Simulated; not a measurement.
# TiSi2: response to strain

Start from TiSi₂ (space group Fddd, No. 70; a = 4.760 Å, b = 8.180 Å, c = 8.500 Å). Axes: x, y, z lie along a, b, c of the conventional cell.

Strains are applied to the cell and any free atomic positions relax.

Levels (PAW): PBEsol (420 eV, no SOC); r2SCAN (500 eV, scalar-relativistic without spin-orbit coupling).

Pressures by level, all at the geometries relaxed with PBEsol:

```json
[
 {"case": "base", "PBEsol": "0.0 GPa", "r2SCAN": "1.8 GPa"},
 {"case": "strain tensor (xx, yy, zz, yz, xz, xy) = (+0.02, +1.02, +0.57, +0.17, +2.14, +1.25) %", "PBEsol": "-2.1 GPa", "r2SCAN": "(withheld)"},
 {"case": "tensor shear ε_xy = −1.95 %", "PBEsol": "0.2 GPa", "r2SCAN": "(withheld)"},
 {"case": "tensor shear ε_xz = −0.97 %", "PBEsol": "0.0 GPa", "r2SCAN": "1.8 GPa"}
]
```

Question: What belongs in the blanks?

Answer: 
- strain tensor (xx, yy, zz, yz, xz, xy) = (+0.02, +1.02, +0.57, +0.17, +2.14, +1.25) %, r2SCAN: -0.3 GPa
- tensor shear ε_xy = −1.95 %, r2SCAN: 2.0 GPa

Single points use the geometry relaxed with PBEsol. Their cutoffs differ, which shifts pressures a little. Stability against distortions was not tested. All final runs are without spin polarisation.
